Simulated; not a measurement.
What tensor shear ε_xz = −0.69 % does to MgO

Take MgO in the rock salt structure (space group Fm-3m, No. 225; a = 4.254 Å) as the base. Axes: x, y, z lie along the cube axes.

One thing is altered: tensor shear ε_xz = −0.69 % (engineering shear γ = -0.0138); the atoms relax in the strained cell.

The values are results of PBE/PAW, without spin-orbit coupling, earlier PAW set, not measurements. Settings: 13×13×13 k-points, 0.05 eV Fermi–Dirac smearing.

```json
[
 {"quantity": "volume per atom", "base": "9.63 Å³", "changed": "9.63 Å³", "shift": "0.00 Å³"},
 {"quantity": "space group", "base": "Fm-3m (No. 225)", "changed": "Immm (No. 71)", "shift": "–"},
 {"quantity": "energy relative to the base (free energy F)", "base": "0 meV/atom", "changed": "+0.8 meV/atom", "shift": "+0.8 meV/atom"},
 {"quantity": "pressure (mean of the normal stresses, compression positive)", "base": "0.00 GPa", "changed": "0.01 GPa", "shift": "+0.01 GPa"},
 {"quantity": "band gap", "base": "4.46 eV", "changed": "4.41 eV", "shift": "-0.05 eV"},
 {"quantity": "gap character", "base": "direct at Γ", "changed": "direct at Γ", "shift": "–"},
 {"quantity": "electron mass (principal values)", "base": "0.34 mₑ (at Γ)", "changed": "0.33, 0.34, 0.34 mₑ (at Γ)", "shift": "–"},
 {"quantity": "valence-band top at Γ (three highest levels, from the VBM)", "base": "0.00, 0.00, 0.00 eV", "changed": "0.00, -0.05, -0.10 eV", "shift": "–"},
 {"quantity": "stress (xx, yy, zz, yz, xz, xy; compression positive)", "base": "–", "changed": "(0.02, -0.02, 0.02, 0.00, 1.95, 0.00) GPa", "shift": "–"}
]
```

Masses are band curvatures over ±0.01 Å⁻¹ around the edge. Whether these cells are dynamically stable was not tested. k-point labels follow each cell's own Brillouin zone.
